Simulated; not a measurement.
Structure of amorphous B32N32Cu (periodic cell):

```
CELL_PARAMETERS angstrom
      8.75132     0.00000     0.00000
      0.00000     8.75132     0.00000
      0.00000     0.00000     8.75132
ATOMIC_POSITIONS crystal
  B  0.03540 0.81986 0.03188
  B  0.43965 0.47837 0.57590
  B  0.75071 0.55265 0.93786
  B  0.33335 0.91139 0.77770
  B  0.23819 0.37317 0.88386
  B  0.65403 0.20357 0.38171
  B  0.94014 0.16508 0.47661
  B  0.93806 0.93064 0.26633
  B  0.73952 0.42820 0.17926
  B  0.21133 0.27198 0.50644
  B  0.95248 0.68244 0.76548
  B  0.07887 0.17679 0.25209
  B  0.00051 0.27421 0.73612
  B  0.11628 0.75797 0.30074
  B  0.71526 0.19034 0.86024
  B  0.20953 0.67214 0.84041
  B  0.56081 0.63448 0.13185
  B  0.37629 0.67397 0.34751
  B  0.88465 0.09639 0.06485
  B  0.17605 0.73789 0.57728
  B  0.37957 0.17628 0.28462
  B  0.69334 0.60004 0.66844
  B  0.36778 0.10666 0.98576
  B  0.63224 0.59480 0.39756
  B  0.44258 0.06372 0.53338
  B  0.98780 0.36405 0.01487
  B  0.60950 0.18088 0.12181
  B  0.42060 0.22513 0.73042
  B  0.47830 0.55466 0.85355
  B  0.73110 0.21021 0.65033
  B  0.32417 0.81984 0.09106
  B  0.90040 0.70459 0.48313
  N  0.95389 0.77808 0.34075
  N  0.67998 0.28132 0.23989
  N  0.77317 0.18908 0.49554
  N  0.49931 0.13604 0.40554
  N  0.46880 0.56924 0.43452
  N  0.22663 0.22464 0.33653
  N  0.38106 0.03099 0.66671
  N  0.59512 0.22050 0.74469
  N  0.00034 0.21340 0.10898
  N  0.26848 0.77174 0.71675
  N  0.07094 0.35751 0.86102
  N  0.05239 0.72467 0.89574
  N  0.34804 0.33870 0.59826
  N  0.30253 0.53699 0.88220
  N  0.05814 0.24557 0.57372
  N  0.58568 0.58787 0.97378
  N  0.72261 0.12957 0.01056
  N  0.43076 0.72803 0.18939
  N  0.92720 0.93399 0.09704
  N  0.01221 0.70227 0.60860
  N  0.53958 0.53677 0.70091
  N  0.98428 0.07048 0.34733
  N  0.44375 0.14895 0.13376
  N  0.33794 0.23445 0.88016
  N  0.16577 0.79251 0.14127
  N  0.85070 0.21337 0.76438
  N  0.67008 0.57076 0.23839
  N  0.23058 0.72783 0.41694
  N  0.74476 0.63826 0.51196
  N  0.83439 0.44860 0.03901
  N  0.34831 0.93906 0.94887
  N  0.80286 0.61744 0.79227
  Cu 0.17208 0.53411 0.09865
```

Methods: PBE, scalar-relativistic without spin-orbit coupling; r2SCAN, scalar-relativistic without spin-orbit coupling; HSE06, scalar-relativistic without spin-orbit coupling. Neutral PBE cell, which sets geometry, pressure and energy: sampling: a 2×2×2 Γ-centred mesh; Fermi-Dirac width 0.02 eV; collinear spin, started from a total moment of 1 μB. In the spin-polarised cell the level spacing at the Fermi energy can part levels of unlike spin. Exact exchange is cut at the faces of this 9 Å cell, which leaves hybrid gaps a finite-size error.

A CHGNet melt-quench gave the starting glass, which DFT then relaxed. N atoms were pushed apart under 1.9 Å during the dynamics, to hinder bonds among them. The hot cell started wider than the set density and was brought back towards it in steps. It is the lowest in DFT energy of 2 quenches. It is a model cell: composition and starting density were chosen by hand, and all elements were melted together. No dispersion term was used. Its density started from a set value of 2.12 and ended at 2.12 g/cm³. The quench (nominally 730 K/ps over its main leg) was far faster than any real one, so the model tends to hold more defects than a real film. Values belong to this one cell and scatter from quench to quench. The volume was held where the preparation left it. Cycles of charging lowered its energy after that relaxation.

Problem. Give the pressure, the energy against reference phases and the spacing of the highest filled and lowest empty levels.

Solution. 
```json
{
  "Pressure on a 2×2×2 Γ-centred mesh": "-7.28 GPa",
  "Largest force and stress component on that mesh (the relaxation ran on one k-point at (1/4, 1/4, 1/4))": "0.03 eV/Å and 9.7 GPa",
  "Energy relative to bulk hexagonal BN (AA') + fcc Cu (lowest mix at this level among the phases computed, not always the ambient ones)": "474 meV/atom",
  "Level spacing at the Fermi energy on a 2×2×2 Γ-centred mesh (PBE)": "0.54 eV",
  "Level spacing at the Fermi energy at the zone centre (PBE)": "0.58 eV",
  "Level spacing at the Fermi energy at the zone centre (r2SCAN)": "1.03 eV",
  "Level spacing at the Fermi energy at the zone centre (HSE06)": "1.58 eV",
  "net_moment": "1.00 μB"
}
```

Problem. At PBE and the zone centre, how localised are the states just below and above the Fermi level (participation number: the atoms over which a state spreads)?

Solution. The highest filled state is spread over 6.4 atoms' worth, largest on Cu65, with weights by element (charge in smoothed Voronoi cells) Cu 0.36, N 0.32, B 0.32. The lowest empty state is spread over 6.9 atoms' worth, largest on Cu65, with weights by element (charge in smoothed Voronoi cells) B 0.37, Cu 0.34, N 0.29.

Cut-offs for bonds: B-B 1.97 Å, B-N 1.92 Å, B-Cu 2.38 Å, N-N 1.70 Å, N-Cu 2.44 Å, Cu-Cu 2.90 Å. Two cations that share two anions don't count as bonded, nor two that share one unless they lie closer than B-B 1.80 Å, B-Cu 2.31 Å, Cu-Cu 2.82 Å.

Added carriers, by PBE, scalar-relativistic without spin-orbit coupling on one k-point at (1/4, 1/4, 1/4). Charged cells keep the cell fixed and stand in a uniform background, with no image correction, at a width of 0.01 eV; where the count is odd the moment is locked at 1 μB, unless the neutral cell bore moments. Each starts from the undistorted neutral geometry alone. PBE's self-interaction favours spread-out carriers, so it can miss traps that a hybrid finds.

Problem. What happens at PBE when the cell takes an extra electron and the atoms relax?

Solution. Relaxation lowers the charged cell by 0.44 eV. The largest moves are Cu65 0.49 Å, B5 0.18 Å, N57 0.09 Å, N46 0.09 Å. Bonds broken: N46-Cu65, N57-Cu65. Made neutral again at that geometry, the cell lies +0.54 eV from the neutral start.

Problem. What happens at PBE when the cell takes a hole and the atoms relax?

Solution. Relaxation lowers the charged cell by 0.84 eV. The largest moves are Cu65 0.94 Å, B26 0.26 Å, B14 0.10 Å, B5 0.09 Å. Bonds formed: N50-Cu65. Bonds broken: B26-Cu65. Made neutral again at that geometry, the cell lies +0.33 eV from the neutral start.

Ahead of the cycles of charging, a PBE run started with 1 μB on atoms that lack a bond or may hold spare charge kept moments, at no lower energy.
